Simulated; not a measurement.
**PBE against r2SCAN: Cs2AgBiBr6, pressure 1.8 GPa**

The reference is Cs$_{2}$AgBiBr$_{6}$ (space group Fm-3m, No. 225; a = 11.4770 Å).

(Cell as relaxed with PBE.)

Levels (PAW): PBE (420 eV, without spin-orbit coupling); r2SCAN (500 eV, no spin-orbit coupling).

Each level relaxes its own structure.

| base | PBE | r2SCAN |
|---|---|---|
| volume per atom | 37.79 Å³ | 36.49 Å³ |
| lattice parameter a | 11.477 Å | 11.343 Å |
| band gap | 1.32 eV | 1.67 eV |

Now apply this change: cell and atoms relaxed at a pressure of 1.8 GPa.

```tsv
quantity	PBE	r2SCAN
smallest direct gap	2.31 eV	(withheld)
volume per atom	35.20 Å³	(withheld)
electron mass	0.36 mₑ along k, 0.25 mₑ across (at L)	(withheld)
band gap	1.20 eV	(withheld)
```

**Question.** What does r2SCAN give?

**Answer.** 
- smallest direct gap, r2SCAN: 2.70 eV
- volume per atom, r2SCAN: 34.34 Å³
- electron mass, r2SCAN: 0.37 mₑ along k, 0.26 mₑ across (at L)
- band gap, r2SCAN: 1.56 eV

PBE's smallest direct gap lies 0.39 eV below r2SCAN's; PBE's volume per atom lies 0.853 Å³ above r2SCAN's (2.5 %); PBE's band gap lies 0.353 eV below r2SCAN's. Neither level is exact; r2SCAN is the comparison here, not a measurement.

With Bi present, leaving out spin-orbit coupling can change the band edges. Load acts through the strain it causes; cell and atoms are relaxed under it. Effective masses come from finite differences of ±0.01 Å⁻¹. Along k means along the line from Γ to the band edge. Stability against distortions was not tested.
